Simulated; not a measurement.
# MgO: pressure series

Consider MgO in the rock salt structure (space group Fm-3m, No. 225; a = 4.254 Å).

Cell and atoms are relaxed at each pressure.

Levels (PAW): PBE (420 eV, scalar-relativistic without spin-orbit coupling); PBEsol (420 eV, no SOC).

The base cell above is that of PBE; each level relaxes its own structures.

```csv
case,"shift of the gap caused by the change, PBE","shift of the gap caused by the change, PBEsol"
pressure −2 GPa,-0.13 eV,-0.12 eV
pressure −1 GPa,-0.06 eV,…
pressure 0.3 GPa,+0.02 eV,…
pressure 0.7 GPa,+0.04 eV,…
pressure 1.5 GPa,+0.09 eV,…
pressure 3 GPa,+0.18 eV,+0.18 eV
pressure 5 GPa,+0.30 eV,+0.29 eV
pressure 7.5 GPa,+0.44 eV,+0.43 eV
pressure 10 GPa,+0.58 eV,+0.56 eV
```

Task: What belongs in the blanks?

Result: 
- pressure −1 GPa, shift of the gap caused by the change, PBEsol: -0.06 eV
- pressure 0.3 GPa, shift of the gap caused by the change, PBEsol: +0.02 eV
- pressure 0.7 GPa, shift of the gap caused by the change, PBEsol: +0.04 eV
- pressure 1.5 GPa, shift of the gap caused by the change, PBEsol: +0.09 eV

The two levels differ by at most about 0.02 eV. They put the cases in the same order.

Load acts through the strain it causes; cell and atoms are relaxed under it. Whether these cells are dynamically stable was not tested. Competing high-pressure phases were not computed. The base started in P3_121 and relaxed to Fm-3m at this level.
